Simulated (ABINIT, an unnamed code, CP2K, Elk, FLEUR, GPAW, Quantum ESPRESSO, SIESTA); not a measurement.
## Code comparison for Li₂S (Fm-3m, 3 atoms in the cell)

Self-consistent single point.

```
CELL_PARAMETERS angstrom
      0.00000     2.83517     2.83517
      2.83517     0.00000     2.83517
      2.83517     2.83517     0.00000
ATOMIC_POSITIONS crystal
  Li 0.75000 0.75000 0.75000
  Li 0.25000 0.25000 0.25000
  S  0.00000 0.00000 0.00000
```

Shared settings, as the unnamed code writes them: kpoints.mp_grid.grid = 7 7 7; scf.occupations.method = fermi_dirac; scf.occupations.width = 0.02 eV. Potentials and cutoffs stand in the table.

```json
[
 {"code": "FLEUR", "model": "PBEsol, all-electron FLAPW (FLEUR), scalar-relativistic valence", "pressure (GPa)": "–", "gap on the mesh (eV)": "3.369", "cutoff": "Kmax 4.4 1/bohr"},
 {"code": "GPAW", "model": "PBEsol, GPAW PAW datasets PBEsol (made by gpaw-setup)", "pressure (GPa)": "-0.18", "gap on the mesh (eV)": "3.358", "cutoff": "550 eV"},
 {"code": "SIESTA", "model": "GGA PBEsol, numerical atomic orbitals DZP, PseudoDojo PBEsol standard norm-conserving potentials (rewritten from UPF to PSML)", "pressure (GPa)": "0.28", "gap on the mesh (eV)": "3.464", "cutoff": "grid 300 Ry"},
 {"code": "Elk", "model": "PBEsol, all-electron FP-LAPW, Elk's shipped species files, APW+lo basis with extra local orbitals", "pressure (GPa)": "–", "gap on the mesh (eV)": "3.314", "cutoff": "rgkmax 8"},
 {"code": "unnamed code", "model": "PBEsol, default PAW files made with PBE", "pressure (GPa)": "-0.34", "gap on the mesh (eV)": "3.361", "cutoff": "default"},
 {"code": "Quantum ESPRESSO", "model": "PBEsol, GBRV 1.5 ultrasoft (PBESOL) pseudopotentials", "pressure (GPa)": "-0.34", "gap on the mesh (eV)": "3.363", "cutoff": "40 Ry"},
 {"code": "CP2K", "model": "PBEsol, GPW, DZVP-MOLOPT-PBE-GTH basis, GTH-PBE potentials (POTENTIAL_UZH)", "pressure (GPa)": "0.63", "gap on the mesh (eV)": "3.700", "cutoff": "grid 400 Ry"},
 {"code": "ABINIT", "model": "PBEsol, PAW (JTH v2.0 PBE PAW, files made for PBE)", "pressure (GPa)": "-0.68", "gap on the mesh (eV)": "3.357", "cutoff": "571 eV"}
]
```

A dash marks a value that a program does not give, or that is left out as unsure.

Gaps are read on the mesh.

The spread over the programs that give each value: pressure within 1.31 GPa; gap on the mesh within 0.386 eV.

SIESTA and CP2K use small atom-centred bases, whose incompleteness enters pressures, forces and empty levels differently from a plane-wave cutoff. FLEUR and Elk treat all electrons, but the usual bases taken here (sphere radii, linearisation, local orbitals, empty states) were not tested for convergence, so the values are no reference for the others. The unnamed code's pressure is given at a fixed set of plane waves, as the other plane-wave codes print theirs. In the gap, CP2K (by 0.341) lies more than 0.12 eV from the median of the plane-wave programs.

The starting cell comes from a database of computed structures (which also holds hypothetical and non-ambient phases and stackings), without a prior relaxation at this level.

Keys are those of the unnamed code.
